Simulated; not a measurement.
BaS₃ (P-42₁m, No. 113), treated with r²SCAN (plane waves, PAW).

Run with plane-wave cutoff 560 eV, 6×6×8 k mesh (along the axes of the cell as run), Fermi–Dirac smearing 0.01 eV, scalar-relativistic PAW data made under PBE.

Cell (relaxed at this level):

BaS₃ has the tetragonal space group P-42₁m (No. 113), Pearson symbol tP8. Cell: a = b = 6.924 Å, c = 4.204 Å, α = β = γ = 90.00°. Ba on 2a is surrounded by 8 S at 3.233–3.371 Å and 4 S at 3.571 Å. S1 on 2c sees 2 S at 2.078 Å and 4 Ba at 3.571 Å. S2 on 4e has 1 S at 2.078 Å and 4 Ba at 3.233–3.371 Å. (Neighbours: up to the widest gap in distance over summed covalent radii, below 1.35, at either atom; cation-cation and far metal-metal contacts left out.)

### Question
Predict the bulk modulus B0, band gap, smallest direct gap on the k points sampled and pressure derivative B′ of the bulk modulus.

### Answer

- bulk modulus B0 = 38.0 GPa
- band gap = 1.77 eV
- smallest direct gap on the k points sampled = 1.80 eV
- pressure derivative B′ of the bulk modulus = 5.1

Note: the bulk modulus comes from volumes at which shape and atoms were relaxed.

Spin–orbit coupling is not included.

The computed numbers hold no vibrational or temperature effects.
